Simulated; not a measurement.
Cubic perovskite KZnF₃, relaxed (plane waves) with several semilocal functionals. Each gives its own volume and its own elastic constant C11:

| level | V0 (Å³/atom) | elastic constant C11 (GPa) | ln V0 | ln C11 |
|---|---|---|---|---|
| LDA | 12.543 | 163.9 | 2.5292 | 5.0993 |
| PBEsol | 13.308 | 135.5 | 2.5884 | 4.9090 |
| PBE | 14.065 | 115.5 | 2.6437 | 4.7493 |

**Question.** Fit a straight line to ln C11 against ln V0. What does it predict for r²SCAN, whose volume is 13.248 Å³/atom?

**Answer.** With x = ln V0 and y = ln C11: means 2.58710 and 4.91920; Σ(Δx Δy) = -0.02006, Σ(Δx²) = 0.006558, so the slope is -3.06. At x = 2.5838 the line gives y = 4.91920 + (-3.06) × (2.5838 − 2.58710) = 4.9293, or 138.3 GPa. The run with r²SCAN gives 144.5 GPa, +4.5 % from the line. The rows used scatter about it by up to 0.6 %, while the largest value lies 42 % above the smallest.

Measured: 134 ± 1 GPa (measured, temperature not stated, no zero-point or thermal correction; as tabulated in Vaitheeswaran et al. (2016), arXiv:1609.00541).

The program's density-functional and Hartree–Fock values are scalar-relativistic unless marked +SOC, with PAW data made under PBE.

The program is an electronic-structure code.
